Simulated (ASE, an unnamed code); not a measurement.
WC (hexagonal), cell W48C48, with the crystal as the starting point [in the CHGNet run: it stayed crystalline; mean temperature 299 K (target 300 K); density 15.07 g/cm³, volume +4 % from the start crystal's], 300 K. 6 frames were taken from MD with the machine-learned potential CHGNet 0.3.0 (ASE) and computed both with PBE in the unnamed code and with the machine-learned potential CHGNet 0.3.0.

```yaml
plane_wave_cutoff: 420 eV
k-points: one point, (1/4, 1/4, 1/4)
Fermi-Dirac width: 0.086 eV
spin: not polarised; no spin-orbit coupling
```

The cell was prepared with CHGNet: settle: 800 steps of 1.5 fs, 300 K, Langevin with a Berendsen-type barostat every 10 steps; hold: 300 steps, 300 K, NVT (Langevin) at the mean cell. The single k-point off the zone centre breaks the cell's symmetry and adds a spurious shear stress. A crystal that survives a few picoseconds in a small periodic cell needn't be the stable phase at this temperature. Nuclei are classical, so zero-point motion is missing. On the run's last frame a denser k-mesh moved the forces by 0.047 eV/Å rms, the static pressure by -0.11 GPa and the free energy by -2 meV/atom, which is about how far such values are converged.

### Question
Is the potential accurate for this state? Give its errors.

### Answer

```yaml
rms force component in DFT: 1.20 eV/Å
rms force difference, CHGNet less DFT: 0.705 eV/Å
relative_force_difference: 59 %
slope of CHGNet against DFT forces: 0.42
rms_difference_of_relative_energies: 3.7 meV/atom
spread of DFT energies over the frames: 6.6 meV/atom
static pressure, CHGNet less DFT: +5.01 GPa
force_difference_by_element: C 0.402, W 0.913 eV/Å
```
Forces are off by 59 % of their rms size. The potential was trained on another code's PBE and PBE+U relaxation paths of database crystals (MPtrj), so part of the difference is that of settings: a denser k-mesh moves the DFT forces of one frame by 0.047 eV/Å rms and its pressure by -0.11 GPa.
